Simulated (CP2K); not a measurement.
Sensitivity of a calculation on Ba₂CaTeO₆ (Fm-3m, 10 atoms in the cell) to its settings

```yaml
crystal:
  lattice:
    - [5.83541, 0.00000, 0.00000]
    - [2.91771, 5.05362, 0.00000]
    - [2.91771, 1.68454, 4.76460]
  atoms:
    - { symbol: Ba, position: [0.25000, 0.25000, 0.25000] }
    - { symbol: Ba, position: [0.75000, 0.75000, 0.75000] }
    - { symbol: Ca, position: [0.00000, 0.00000, 0.00000] }
    - { symbol: Te, position: [0.50000, 0.50000, 0.50000] }
    - { symbol: O, position: [0.73100, 0.26900, 0.26900] }
    - { symbol: O, position: [0.26900, 0.73100, 0.26900] }
    - { symbol: O, position: [0.26900, 0.73100, 0.73100] }
    - { symbol: O, position: [0.73100, 0.26900, 0.73100] }
    - { symbol: O, position: [0.26900, 0.26900, 0.73100] }
    - { symbol: O, position: [0.73100, 0.73100, 0.26900] }
```

Base run A: PBEsol, GPW, DZVP-MOLOPT-SR-GTH basis, GTH-PBE potentials (GTH_POTENTIALS) run with CP2K, self-consistent single point.

Its settings: CUTOFF = 500 Ry; REL_CUTOFF = 50 Ry; SMEAR/METHOD = FERMI_DIRAC; ELECTRONIC_TEMPERATURE = 1160.45 K; KPOINTS/SCHEME = MACDONALD 3 3 3 0.1666666667 0.1666666667 0.1666666667; XC_FUNCTIONAL = PBE:PBESOL; Ba/BASIS_SET = DZVP-MOLOPT-SR-GTH-q10; Ba/POTENTIAL = GTH-PBE-q10; Ca/BASIS_SET = DZVP-MOLOPT-SR-GTH-q10; Ca/POTENTIAL = GTH-PBE-q10; Te/BASIS_SET = DZVP-MOLOPT-SR-GTH-q6; Te/POTENTIAL = GTH-PBE-q6; O/BASIS_SET = DZVP-MOLOPT-SR-GTH-q6; O/POTENTIAL = GTH-PBE-q6; METHOD = GPW; EPS_DEFAULT = 1e-10; NGRIDS = 5; SCF_GUESS = ATOMIC; EPS_SCF = 1e-06; MAX_SCF = 100.

The starting cell comes from a database of published, mostly measured structures (it also holds non-ambient and calculated ones), without a prior relaxation at this level. Its lattice was rescaled by a random factor within 2.5 % of one. Spin-orbit coupling is off. Values carry the incompleteness of an atom-centred basis. The potentials were made for another functional than the one used. In the base run, with a pressure of about 14 GPa the cell is away from its equilibrium volume at this level. In the base run, forces exceed 1 eV/Å.

ΔF is the free energy per atom less that of run A. A dash stands where there is no value to compare (another energy zero or no entropy term, no result, no spin, no clean gap, or a mesh too coarse for one). Total energies depend on the potentials, the functional and any Hubbard or dispersion term, so they are compared only between runs that share all of them.

```csv
run,change,ΔF (meV/atom),pressure (GPa),largest force (eV/Å),gap on the mesh (eV),k-points
A,base,0.00,13.93,1.647,4.026,27
B,FULL_GRID: default → T,0.00,13.93,1.647,4.026,27
C,KPOINTS/SCHEME: MACDONALD 3 3 3 0.1666666667 0.1666666667 0.1666666667 → MONKHORST-PACK 4 4 4; GAMMA_CENTERED: default → T,0.06,13.93,1.646,3.622,36
D,lattice scaled by 0.985; CUTOFF: 500 Ry → 300 Ry,69.4,23.03,2.349,4.614,27
E,EPS_SCF: 1e-06 → 1e-08,0.00,13.93,1.647,4.026,27
F,SCF_GUESS: ATOMIC → RANDOM,0.00,13.93,1.647,4.026,27
G,EPS_DEFAULT: 1e-10 → 1e-12,0.00,13.93,1.647,4.026,27
H,Ba/BASIS_SET: DZVP-MOLOPT-SR-GTH-q10 → DZVP-MOLOPT-PBE-GTH-q10; Ca/BASIS_SET: DZVP-MOLOPT-SR-GTH-q10 → DZVP-MOLOPT-PBE-GTH-q10; Te/BASIS_SET: DZVP-MOLOPT-SR-GTH-q6 → DZVP-MOLOPT-PBE-GTH-q6; O/BASIS_SET: DZVP-MOLOPT-SR-GTH-q6 → DZVP-MOLOPT-PBE-GTH-q6,–,14.61,1.761,3.988,27
```

Run H also takes its GTH-PBE potentials from another file (POTENTIAL_UZH in place of GTH_POTENTIALS), so its differences from A are not due to the basis alone.

Run H against A: The pressure goes from 13.93 to 14.61 GPa, the largest force goes from 1.647 to 1.761 eV/Å and the gap on the mesh goes from 4.026 to 3.988 eV.

Run D against A: The free energy rises by 69.4 meV/atom, the pressure goes from 13.93 to 23.03 GPa, the largest force goes from 1.647 to 2.349 eV/Å and the gap on the mesh goes from 4.026 to 4.614 eV.
